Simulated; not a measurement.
## Band offsets of CdS against ZnSe

Offsets in eV, CdS less ZnSe, by the potential line-up in superlattices of n layers of ZnSe and m of CdS; strongly unequal periods (such as 3/9) and cells without a usable line-up are left out; lattices are PBE's; HSE06 edges stand on the PBE line-up; where a layer carries a field, the mean of both interfaces. Materials are held in the type named, stable or not.

Methods: PBE (plane waves to 420 eV, PAW); HSE06 (plane waves to 420 eV, PAW). Geometries and values that name no level are of the first. No spin–orbit coupling; PBE gaps are too small against experiment. HSE06 ran on meshes of its own (5×5×4, 5×5×3, 5×4×5, 6×6×2); its edges and gaps are taken over the mesh and over extra points off it, mostly where PBE has its edges.

| type and plane | in-plane lattice | n/m | interfaces | ΔEv PBE | ΔEc PBE | ΔEv HSE06 | ΔEc HSE06 |
|---|---|---|---|---|---|---|---|
| (1) zinc blende (001) | Ge | 6/6 | left-anion | -0.37 | -0.47 | -0.38 | -0.57 |
| (2) zinc blende (001) | Ge | 6/6 | left-cation | -0.36 | -0.46 | -0.38 | -0.57 |
| (3) zinc blende (001) | Ge | 6/6 | plain | -0.36 | -0.46 | -0.38 | -0.57 |
| (4) zinc blende (001) | ZnSe | 6/6 | left-anion | -0.34 | -0.50 | -0.35 | -0.60 |
| (5) zinc blende (001) | ZnSe | 6/6 | left-cation | -0.34 | -0.50 | -0.35 | -0.60 |
| (6) zinc blende (001) | ZnSe | 6/6 | plain | -0.33 | -0.49 | -0.34 | -0.60 |
| (7) zinc blende (110) | CdS | 7/7 | plain | -0.49 | -0.23 | -0.52 | -0.32 |
| (8) zinc blende (110) | ZnSe | 7/7 | plain | -0.26 | -0.43 | -0.28 | -0.54 |
| (9) zinc blende (111) | CdS | 4/5 | plain | -0.39 | – | -0.43 | – |
| (10) zinc blende (111) | Ge | 4/5 | plain | -0.30 | – | -0.32 | – |
| (11) zinc blende (111) | ZnSe | 4/5 | plain | -0.28 | – | -0.29 | – |
